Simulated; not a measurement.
**Worked sum: formation energy of HfB2 (P6/mmm) from the elements**

Consider the formation energy of HfB2 (P6/mmm) from the elements. Reaction: 2 B (R-3m) + Hf (hcp) → HfB2 (P6/mmm). The sign is products less reactants. The value is per atom of the solid.

HfB2 (P6/mmm), 3 atoms in the cell. Conventional cell: a = b = 3.1450 Å, c = 3.4874 Å, α = β = 90.00°, γ = 120.00°.

Setting: static, neutral cells (PAW) whose structures rest at the PBE level. The program runs with its default PAW set. Other levels take these structures. The lattices are those relaxed with PBE, so at other levels the solids can be strained, which adds to the spread. A dispersion term (D3(BJ), or D4 for r2SCAN) was computed beside these levels and is taken off wherever the name lacks it. The runs are scalar-relativistic, without spin-orbit coupling.

Total energies of the cells in eV, at zero smearing width. They compare only within one column; the weights balance every element.

```tsv
cell	atoms	weight	r2SCAN	PBEsol
HfB2 (P6/mmm)	3	+6	-16049.38016	-15906.59395
B (R-3m)	12	−1	-1878.64446	-1832.00846
Hf (hcp)	2	−3	-31466.12119	-31196.02145
```

r2SCAN: 6 × (-16049.38016) − (-1878.64446) − 3 × (-31466.12119) = -19.273 eV; dividing by 18 atoms gives -1.07 eV/atom.

PBEsol: 6 × (-15906.59395) − (-1832.00846) − 3 × (-31196.02145) = -19.491 eV; dividing by 18 atoms gives -1.08 eV/atom.

What follows from the r2SCAN value: A formula unit of HfB2 has 3 atoms, so it forms with -1.0707 × 3 = -3.212 eV, or -309.9 kJ/mol at 96.485 kJ/mol per eV.
